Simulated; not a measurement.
## Sr(Zr,Sn)O3: Sn3Sr4ZrO12

A 20-atom cell of Sr(Zr,Sn)O3 started in the perovskite structure, site fractions Zr 0.250, Sn 0.750, short-range order -0.33 among the nearest mixed sites of the first mixed sublattice (0 is random, a negative value favours unlike neighbours), space group P-1 at the end.

The numbers are results of PBE (plane waves to 420 eV, PAW), not measurements. Scalar-relativistic, without spin–orbit coupling. Its k-point mesh 4×4×3, Fermi–Dirac width 0.01 eV.

The volume per atom comes out as 13.82 Å³ and the O–Sr bonds (within 1.22 times the sum of covalent radii) is 2.711 Å on average, from 2.519 to 2.907 (32). The Sn–Sr bonds (within 1.22 times the sum of covalent radii) comes out as 3.555 Å on average, from 3.401 to 3.715 (24). The O–Sn bonds (within 1.22 times the sum of covalent radii) is 2.094 Å on average, from 2.075 to 2.109 (18), the Sr–Zr bonds (within 1.22 times the sum of covalent radii) is 3.563 Å on average, from 3.434 to 3.705 (8) and the check of the structure type is not passed: over a tenth of the atoms count other neighbours than the ideal type within 1.2 times their shortest bond (scaled by covalent radii), so no mixing enthalpy is given. The PBE gap over the mesh and listed points off it comes out as 2.62 eV.

```
Sn3Sr4ZrO12
1.0
    4.11909     4.11825     0.01140
   -4.09517     4.09415     0.00157
    0.00986     0.01303     8.19660
Sr Sn Zr O
4 3 1 12
Direct
  0.96777   0.99388   0.00194
  0.03082   0.00434   0.49980
  0.46947   0.50738   0.00230
  0.52912   0.49085   0.49944
  0.49929   0.99911   0.25088
  0.49930   0.99911   0.75088
  0.99930   0.49911   0.25087
  0.99930   0.49911   0.75087
  0.51919   0.07521   0.00198
  0.47940   0.92301   0.49978
  0.01436   0.43102   0.00252
  0.98423   0.56721   0.49922
  0.21411   0.78574   0.21008
  0.21658   0.78406   0.78689
  0.78448   0.21249   0.29166
  0.78201   0.21416   0.71486
  0.28477   0.28502   0.29044
  0.28343   0.28148   0.71516
  0.71383   0.71321   0.21131
  0.71517   0.71674   0.78658
```
